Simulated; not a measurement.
Model: Si(100) 2x1 dimer surface, one row of 4 dimers, 5 layers, bottom layer H-capped and fixed, every top atom capped by H; cell 7.7 x 15.3 Å; two neighbouring H replaced by OH; about 5 Å thick over the host's atoms, 24 atoms held; the lower dihydride is canted and the layers over it are shifted sideways by a few tenths of an Å, alike in all states. Method: PBE-D3(BJ) (plane waves to 420 eV, PAW). k mesh 2 x 1 x 1. The slab states were run without spin polarisation. Results hold for this slab, coverage and mesh. Energies are static: no zero-point or thermal part. Each state was relaxed from one prepared geometry.

End state of this step: SiF4 exchanges a ligand with a surface O-H group and HF forms. Atoms near the product:

```
atom    x (Å)   y (Å)   z (Å)
------  -----  ------  ------
Si(32)  1.681   8.319   7.595
Si(34)  4.099   8.296   7.556
O(62)   4.720   8.188   9.107
H(63)   2.133   7.879  10.452
O(64)   1.212   8.315   9.222
H(65)   0.437   8.852   9.482
Si(a0)  5.187   8.934  10.443
F(a1)   2.763   7.631  11.143
F(a2)   5.547   7.937  11.606
F(a3)   6.579   9.682  10.092
F(a4)   4.227  10.091  10.928
```

Task: What energy does it take to move HF into the gas, one a cell, with the surface relaxed behind it, and what are its closest contacts before it leaves?

Result: 0.49 eV. Its closest contacts to the rest of the cell: H(63)...O(64) 1.60 Å, H(63)...H(65) 2.18 Å, F(a1)...O(64) 2.56 Å.
